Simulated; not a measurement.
Some atoms of an NVE trajectory of KZnF3 (cubic perovskite), cell K8Zn8F24, begun in the crystal structure [in the run: it stayed crystalline; mean temperature 570 K (target 570 K); density 3.65 g/cm³, volume +11 % from the start crystal's]; time step 1.5 fs, velocity Verlet. Computed with PBE (plane waves, PAW). On the run's last frame a denser k-mesh moved the forces by 0.007 eV/Å rms, the static pressure by 0.02 GPa and the free energy by 0.4 meV/atom, which is about how far such values are converged with the k-mesh alone.

```csv
atom,mass (u),x y z (Å),v (Å/fs),F (eV/Å)
F6,18.998,2.47972 -0.23816 6.63054,0.000969 -0.004333 0.000313,-0.0455 0.0344 -0.4704
F8,18.998,2.32102 1.49635 4.17676,0.008153 0.007959 0.000677,0.7525 -0.0027 -0.6398
F11,18.998,2.29111 3.93156 2.49979,0.001558 0.007281 -0.001150,0.1538 -0.3970 -0.2937
K19,39.098,-0.23858 4.04485 4.15421,0.000926 -0.003829 -0.001155,0.8689 -0.5137 0.7663
F27,18.998,4.49420 1.82820 6.40833,-0.004970 0.002426 0.004622,-1.0132 0.2857 -0.1813
F31,18.998,6.66586 3.68835 2.08182,-0.005660 0.003962 0.000212,-0.2937 0.8279 0.0701
```

Give their positions one step later.

x' = x + vΔt + FΔt²/(2m), with 1 eV/(Å·u) = 0.0096485 Å/fs².
```
atom              x' y' z' (Å)
----  ------------------------
F6    2.48115 -0.24464 6.63075
F8     2.33368 1.50828 4.17741
F11    2.29353 3.94226 2.49790
K19   -0.23695 4.03897 4.15269
F27    4.48617 1.83200 6.41516
F31    6.65720 3.69476 2.08218
```
